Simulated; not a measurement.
# YN, response to strain

Take YN in the rock salt structure (space group Fm-3m, No. 225; a = 4.896 Å) as the base. Axes: x, y, z lie along the cube axes.

Strains are applied to the cell and any free atomic positions relax; under biaxial strain the out-of-plane vector relaxes too.

Calculations: r2SCAN (PAW, scalar-relativistic without spin-orbit coupling).

```json
[
 {"biaxial strain, plane normal [001], relaxed out of plane (%)": "-3", "out-of-plane strain (%)": "1.64"},
 {"biaxial strain, plane normal [001], relaxed out of plane (%)": "-2.5", "out-of-plane strain (%)": "1.36"},
 {"biaxial strain, plane normal [001], relaxed out of plane (%)": "-2", "out-of-plane strain (%)": "?"},
 {"biaxial strain, plane normal [001], relaxed out of plane (%)": "-1.5", "out-of-plane strain (%)": "0.80"},
 {"biaxial strain, plane normal [001], relaxed out of plane (%)": "-1", "out-of-plane strain (%)": "0.53"},
 {"biaxial strain, plane normal [001], relaxed out of plane (%)": "-0.5", "out-of-plane strain (%)": "0.26"},
 {"biaxial strain, plane normal [001], relaxed out of plane (%)": "0", "out-of-plane strain (%)": "0.00"}
]
```

Problem. Fit ε⊥ = −νε + γε² (strains in %) to the rows shown and predict the withheld row.

Solution. Least squares on the printed values gives ν = 0.52 (the biaxial Poisson response) and γ = 0.009 (largest residual 0.00 %); this predicts 1.08 %, and the run gives 1.07 %, in agreement.

Stability against distortions was not tested.
